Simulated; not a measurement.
Levels about the gap of amorphous germanium oxide (Ge30O60) (90 atoms in a cell of 1437 Å³, 3.63 g/cm³; zone centre alone, so wide bands show as single levels with stretches between that a denser mesh fills), at the geometry that PBE relaxed, where it gives 0.0 GPa on a denser mesh. The participation number counts the atoms over which a state spreads; weights are charges in smoothed Voronoi cells. The levels come from a single point, so bond lengths are those of that geometry. Method of the levels: PBE, scalar-relativistic without spin-orbit coupling. Sampling: the zone centre alone; Fermi-Dirac width 0.02 eV; no spin polarisation. At PBE the levels at the filled edge of the gap are localised (band-tail or defect states).

The cell was made by melting and quenching with the CHGNet potential and then relaxed with DFT. O atoms were pushed apart under 1.9 Å during the dynamics, to hinder bonds among them. The hot cell started wider than the set density and was brought back towards it in steps. It is the lowest in DFT energy of 4 quenches. It is a model cell: composition and starting density were chosen by hand, and all elements were melted together. No dispersion term was used. Its density started from a set value of 3.89 and ended at 3.63 g/cm³. The simulated quench (nominally 84 K/ps over its main leg) is rapid and tends to freeze in more defects than a deposited or slowly cooled glass has. Values belong to this one cell and scatter from quench to quench. The volume was free in the relaxation, at fixed shape. Stress components on the final sampling reach 1.1 GPa.

```csv
"E - E(highest filled), eV",filling,participation number,largest on,weight O,weight Ge
-0.16,filled,27.4,"O, 2 neighbours",0.97,0.03
-0.14,filled,23.4,"O, 2 neighbours",0.97,0.03
-0.12,filled,21.8,"O, 2 neighbours",0.96,0.04
-0.09,filled,14.5,"O, 2 neighbours",0.96,0.04
-0.08,filled,20.9,"O, 2 neighbours",0.96,0.04
-0.03,filled,9.5,"O, 2 neighbours",0.96,0.04
0.00,filled,6.3,"O, 2 neighbours",0.97,0.03
2.84,empty,77.6,"Ge, 4 neighbours",0.63,0.37
3.95,empty,29.2,"Ge, 4 neighbours",0.55,0.45
4.26,empty,44.7,"Ge, 4 neighbours",0.60,0.40
4.33,empty,50.0,"Ge, 4 neighbours",0.61,0.39
4.43,empty,62.0,"Ge, 4 neighbours",0.61,0.39
4.69,empty,49.0,"Ge, 4 neighbours",0.60,0.40
4.79,empty,62.6,"Ge, 4 neighbours",0.61,0.39
```

Most localised among these is the filled level at +0.00 eV, on a O atom, which has 2 neighbours (Ge 1.77 Å, Ge 1.79 Å).
